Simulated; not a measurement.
Start from a 24-atom supercell of P in the black-P type structure (space group Cmce, No. 64; layered, stacked along the Cartesian y axis) at its relaxed geometry.

```yaml
crystal:
  lattice:
    - [5.02487, -4.94909, 0.00000]
    - [5.02487, 4.94909, 0.00000]
    - [0.00000, 0.00000, 7.65336]
  atoms:
    - { symbol: P, position: [0.55549, 0.77785, 0.02841] }
    - { symbol: P, position: [0.55549, 0.77785, 0.52841] }
    - { symbol: P, position: [0.88882, 0.11118, 0.02841] }
    - { symbol: P, position: [0.88882, 0.11118, 0.52841] }
    - { symbol: P, position: [0.22215, 0.44451, 0.02841] }
    - { symbol: P, position: [0.22215, 0.44451, 0.52841] }
    - { symbol: P, position: [0.77785, 0.55549, 0.47159] }
    - { symbol: P, position: [0.77785, 0.55549, 0.97159] }
    - { symbol: P, position: [0.11118, 0.88882, 0.47159] }
    - { symbol: P, position: [0.11118, 0.88882, 0.97159] }
    - { symbol: P, position: [0.44451, 0.22215, 0.47159] }
    - { symbol: P, position: [0.44451, 0.22215, 0.97159] }
    - { symbol: P, position: [0.05549, 0.27785, 0.22159] }
    - { symbol: P, position: [0.05549, 0.27785, 0.72159] }
    - { symbol: P, position: [0.38882, 0.61118, 0.22159] }
    - { symbol: P, position: [0.38882, 0.61118, 0.72159] }
    - { symbol: P, position: [0.72215, 0.94451, 0.22159] }
    - { symbol: P, position: [0.72215, 0.94451, 0.72159] }
    - { symbol: P, position: [0.27785, 0.05549, 0.27841] }
    - { symbol: P, position: [0.27785, 0.05549, 0.77841] }
    - { symbol: P, position: [0.61118, 0.38882, 0.27841] }
    - { symbol: P, position: [0.61118, 0.38882, 0.77841] }
    - { symbol: P, position: [0.94451, 0.72215, 0.27841] }
    - { symbol: P, position: [0.94451, 0.72215, 0.77841] }
```

Calculations: DFT with PBEsol-D3(BJ), PAW potentials and a 420 eV plane-wave cutoff, scalar-relativistic without spin-orbit coupling.

One neutral defect a cell, atoms relaxed at fixed cell.

One change was made to it. Results:

```tsv
quantity	base	after
largest displacement of a host atom from its site in the perfect cell	–	0.17 Å
pressure	0.0 GPa	-1.1 GPa
```

Q: What was done to the base?
(A) P interstitial (started 2.02 Å from the nearest host atom)
(B) Li interstitial (started 1.80 Å from the nearest host atom), symmetric start
(C) Cu on a P site
(D) H interstitial (started 2.02 Å from the nearest host atom), symmetric start

A: C, Cu on a P site. For comparison, the pressure in the other runs: P interstitial (started 2.02 Å from the nearest host atom) gives 1.3 GPa; Li interstitial (started 1.80 Å from the nearest host atom), symmetric start gives 2.6 GPa; H interstitial (started 2.02 Å from the nearest host atom), symmetric start gives 0.4 GPa.

In so small a cell the defect repeats every few ångströms: this is an ordered compound, not a dilute defect. Defects with a symmetric start kept the site's symmetry and may sit on a saddle; the others started slightly shaken. The final runs are not spin-polarised.
